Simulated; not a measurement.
Consider a 24-atom cell of (Zr,Hf)B2 started in the AlB2 type structure, site fractions Zr 0.750, Hf 0.250, Hf stacked in columns along the c axis with only Zr as nearest metal neighbours in the plane (so far from random, though the short-range order is 0.00 when in-plane and c-axis neighbours are counted as one shell), space group Pmmm at the end, an ordered arrangement that its symmetry holds. Its start:

```
CELL_PARAMETERS angstrom
      0.00000    -5.48321    -3.53670
      0.00000     5.48321    -3.53670
      6.33135     0.00000    -3.53670
ATOMIC_POSITIONS crystal
  Hf 0.62500 0.12500 0.25000
  Zr 0.49988 0.49988 0.00025
  Zr 0.99988 0.99988 0.00025
  Zr 0.87500 0.37500 0.75000
  Zr 0.75012 0.75012 0.49975
  Zr 0.25012 0.25012 0.49975
  Hf 0.12500 0.62500 0.25000
  Zr 0.37500 0.87500 0.75000
  B  0.20909 0.04091 0.25000
  B  0.08243 0.41636 0.00121
  B  0.58243 0.91636 0.00121
  B  0.45840 0.29160 0.75000
  B  0.33364 0.66757 0.49879
  B  0.83364 0.16757 0.49879
  B  0.70909 0.54091 0.25000
  B  0.95840 0.79160 0.75000
  B  0.16757 0.83364 0.49879
  B  0.04091 0.20909 0.25000
  B  0.54091 0.70909 0.25000
  B  0.41636 0.08243 0.00121
  B  0.29160 0.45840 0.75000
  B  0.79160 0.95840 0.75000
  B  0.66757 0.33364 0.49879
  B  0.91636 0.58243 0.00121
```

The mixing enthalpy is taken against the end members in the AlB2 type (the stable form of both ZrB2 and HfB2), relaxed in the same cell and mesh.

Computed with PBE (plane waves to 420 eV, PAW). No spin–orbit coupling. Its k-point mesh 6×6×5, Fermi–Dirac width 0.05 eV.

| end member | weight | volume per atom (Å³) |
|---|---|---|
| ZrB2 | 0.750 | 10.28 |
| HfB2 | 0.250 | 9.96 |

Predict the alloy's volume, bond lengths and mixing enthalpy.


```
Item                                                                                                    Value
----------------------------------------------------------  -------------------------------------------------
volume per atom                                                                                      10.20 Å³
B–Zr bonds                                                       2.542 Å on average, from 2.539 to 2.543 (72)
B–Hf bonds                                                       2.535 Å on average, from 2.534 to 2.535 (24)
mixing enthalpy per site of the mixed sublattice                                                        0 meV
departure of the mean lattice parameter from Vegard's line  under 0.15 %, inside the noise of the relaxations
```
